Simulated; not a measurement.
Data:

```
CELL_PARAMETERS angstrom
      2.98109     0.00000     0.00000
      0.00000     2.98109     0.00000
      0.00000     0.00000    21.32384
ATOMIC_POSITIONS crystal
  O  0.25000 0.75000 0.35173
  Ni 0.75000 0.25000 0.35128
  O  0.75000 0.25000 0.44911
  Ni 0.25000 0.75000 0.44882
  O  0.25000 0.75000 0.55089
  Ni 0.75000 0.25000 0.55118
  O  0.75000 0.25000 0.64827
  Ni 0.25000 0.75000 0.64872
```

Spin-polarised, with starting moments of sign O+ Ni+ O+ Ni+ O+ Ni+ O+ Ni+.

Computed with an electronic-structure code, PBE, PAW, cutoff 420 eV, scalar-relativistic without spin-orbit coupling. Γ-centred 16×16×1 mesh, Fermi–Dirac width 0.05 eV. The cell is a slab with vacuum along z.

Q: What is the computed largest site moment?

A: 1.5 μB.

Q: Predict the band gap.

A: Zero.

Q: What layer's space group (with vacuum) does the calculation give?

A: P4/nmm (No. 129).

Each relaxation kept the symmetry of its starting cell; stability was not tested. No Hubbard U is applied, and the spin state is the run's own (NiO ferromagnetic); such oxides and halides can in reality be antiferromagnetic insulators.
